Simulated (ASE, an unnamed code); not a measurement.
One thermal frame of CoSi2, cell Co32Si64, held well above this temperature first [in the CHGNet run: it was liquid; mean temperature 1756 K (target 1730 K); density 4.46 g/cm³, volume +11 % from the start crystal's; mean pressure 0.6 GPa against a target of 0], 1730 K, computed in the unnamed code (plane waves, PAW) at several levels on the same positions and k-sampling (one point, (1/4, 1/4, 1/4)); no spin polarisation or spin-orbit coupling.

The frame comes from MD with CHGNet (ASE). The base level is PBE (cutoff 420 eV), whose static pressure on this k-sampling is 2.3 GPa. On the run's last frame a denser k-mesh moved the forces by 0.038 eV/Å rms, the static pressure by -0.01 GPa and the free energy by 0 meV/atom, which is about how far such values are converged. That check is the base level's. Differences between levels on one k-sampling err less than the absolute values. Cutoffs of the other levels: 500 eV for r2SCAN, the files' default (420 eV for most) otherwise. Volume per atom 14.27 Å³.

```csv
level,static pressure less the base's (GPa),rms force change from the base (eV/Å),cost
PBE,0,0,(base)
r2SCAN,-3.4,0.10,about 5 core-minutes (a rough figure)
PBEsol,-4.3,0.07,roughly 70 core-seconds
LDA,-7.3,0.16,very roughly 70 core-seconds
```

The unnamed code is an electronic-structure program.
